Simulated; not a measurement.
## BeSe: strain along the normal

BeSe (zinc blende, F-43m, 16.865 Å³/atom at rest) under an equal strain ε in the (001) plane with the normal axis free, as in a coherent film. PBEsol in a plane-wave DFT program (PAW, default set), 420 eV, 11×11×11 Γ-centred mesh, Fermi-Dirac smearing 0.05 eV; ions are relaxed within the symmetry of each cell.

Here s stands for strain and y for normal strain.

```
strain (%)  normal strain (%)
----------  -----------------
-3.00                       ?
-1.50                    1.20
-1.00                    0.81
-0.50                    0.40
0.00                     0.00
0.50                    -0.41
1.00                    -0.83
1.50                    -1.25
```

Q: Using a straight line, estimate the missing y at s = -3.00 from the other rows, showing the fit.

A: Means: s 0, y -0.011. About the means, the sum of products is -5.7200 and the sum of squares of s is 7.0000; the slope is their ratio. Least squares gives y = -0.011 - 0.8171·s. Residuals (row less fit): -0.015, 0.004, 0.002, 0.011, 0.010, -0.002, -0.013; standard error 0.011 (degrees of freedom: 5). The slope, -0.82 ± 0.00, is the elastic response of the normal axis, −2C12/C11 for this plane. At the withheld row, y = -0.011 - 0.8171 × (-3.0) = 2.440%. The calculation gives 2.38%, 0.060% below the prediction (1.7 % of the range of y in the table). The row lies outside the fitted rows, so this is an extrapolation. From the scatter of the fitted rows alone, a prediction at this place has a standard error of 0.017%, so the miss is 3.5 times that.

One order more, fitted to all 13 runs of the series, follows each within 0.01, so the miss is the next term of a smooth law. Rows are the converged runs of the series near zero and its far end; series whose fitted rows scatter by over a few per cent of the range, as at a crossing or softening among them, aren't shown in this form. Most that stay on the fit to the last digits aren't either.
